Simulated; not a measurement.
Start of a relaxation of fcc Al (1 1 0) on silicon (1 1 0) (film strained to the substrate, faces as cut), prepared with a machine-learned potential:

```xyz
32
Lattice="3.8679 0.0000 -0.0047 3.8679 5.4700 0.0040 -2.6130 -2.2342 28.6834" Properties=species:S:1:pos:R:3 pbc="T T T"
Si     2.8807     2.7736     3.2021
Si     4.8135     4.1261     3.2006
Si     0.9527     0.0388     1.2983
Si     2.8865     1.4063     1.2916
Si     2.8890     2.7505     7.0506
Si     4.8233     4.1174     7.0504
Si     0.9515     0.0204     5.1203
Si     2.8854     1.3870     5.1229
Si     2.8972     2.7406    10.9025
Si     4.8312     4.1072    10.9052
Si     0.9593     0.0102     8.9750
Si     2.8936     1.3771     8.9748
Si     2.8961     2.7213    14.7339
Si     4.8299     4.0888    14.7271
Si     0.9691     0.0015    12.8249
Si     2.9020     1.3540    12.8233
Al     0.5978     0.2773    18.4785
Al     4.4889     3.0276    18.4266
Al     2.6064     1.6249    16.9513
Al    -1.4229    -1.0439    16.8498
Al     4.4847     2.9940    21.5807
Al     0.6161     0.2705    21.5486
Al    -1.3027    -1.1068    20.0323
Al     2.5295     1.6484    20.0001
Al     0.6401     0.2450    24.7087
Al     4.4723     3.0002    24.6765
Al     2.5536     1.6229    23.1602
Al    -1.3150    -1.1005    23.1281
Al     4.5926     2.9373    27.8591
Al     0.5632     0.2686    27.7575
Al    -1.3193    -1.1342    26.2822
Al     2.5719     1.6162    26.2303
```

Computed with PBE (plane waves to 420 eV, PAW). Spin–orbit coupling is left out; the runs are not spin-polarised. Its k-point mesh 10×6×1, Fermi–Dirac width 0.05 eV.

Held fixed: cell quantities a, b, gamma; free forces relaxed under 0.04 eV/Å.

### Question
What does it relax into, and how much energy is released?

### Answer
The energy falls by 0.272 eV, and the end has space group P-1.

```xyz
32
Lattice="3.8669 0.0004 -0.0851 3.8674 5.4702 -0.0379 -3.2088 -2.0325 28.5160" Properties=species:S:1:pos:R:3 pbc="T T T"
Si     2.6127     2.8582     3.0936
Si     4.5512     4.2064     3.0603
Si     0.6418     0.1181     1.1914
Si     2.5835     1.5160     1.1513
Si     2.7027     2.8135     6.9489
Si     4.6364     4.1800     6.9174
Si     0.7275     0.0976     5.0356
Si     2.6613     1.4610     5.0043
Si     2.7871     2.7799    10.8149
Si     4.7209     4.1433    10.7836
Si     0.8120     0.0609     8.9018
Si     2.7457     1.4274     8.8703
Si     2.8649     2.7249    14.6679
Si     4.8066     4.1227    14.6278
Si     0.8972     0.0345    12.7589
Si     2.8357     1.3827    12.7256
Al     0.0646     0.5506    18.4379
Al     3.9557     3.2828    18.3515
Al     2.0536     1.9196    16.9066
Al    -1.9661    -0.7536    16.9897
Al     3.9942     3.1860    21.3809
Al     0.1500     0.4493    21.4471
Al    -1.8202    -0.8693    20.0125
Al     2.0292     1.8666    19.9524
Al     0.2104     0.3417    24.3827
Al     4.0598     3.0776    24.3226
Al     2.0897     1.7590    22.8881
Al    -1.7545    -0.9777    22.9543
Al     4.2057     2.9620    27.3455
Al     0.1861     0.2887    27.4285
Al    -1.7160    -1.0744    25.9836
Al     2.1751     1.6578    25.8973
```
